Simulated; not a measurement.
The parent structure is InAs in the zinc blende structure (space group F-43m, No. 216; a = 6.110 Å). Axes: x, y, z lie along the cube axes.

Method: r2SCAN/PAW, no SOC.

Before the change:

```
Item                            Result
-----------------------------  -------
Band gap                       0.08 eV
Shortest interatomic distance  2.646 Å
Pressure                       0.0 GPa
```

It is then changed as follows: a pure shear with ε_xy = ε_yx = 0.0057, atoms relaxed at fixed cell.

Question: Estimate the effect on the energy relative to the base.

Answer: The energy increases by 0.4 meV/atom.

Question: What does the calculation give for the band gap after the change?

Answer: The band gap narrows from 0.08 eV to 0.05 eV.

Question: Predict the new shortest interatomic distance.

Answer: The shortest interatomic distance drops by 0.0034 Å (2.646 Å → 2.642 Å).

Question: Predict the new pressure.

Answer: The pressure (mean of the normal stresses, compression positive) is still 0.0 GPa.

The cells carry an imposed strain or load. Stability against distortions was not tested. The final runs are not spin-polarised. The gap after the change is about as small as the width of the smearing (0.05 eV). A zero or small gap of InAs can be the functional's error rather than a property of the material.
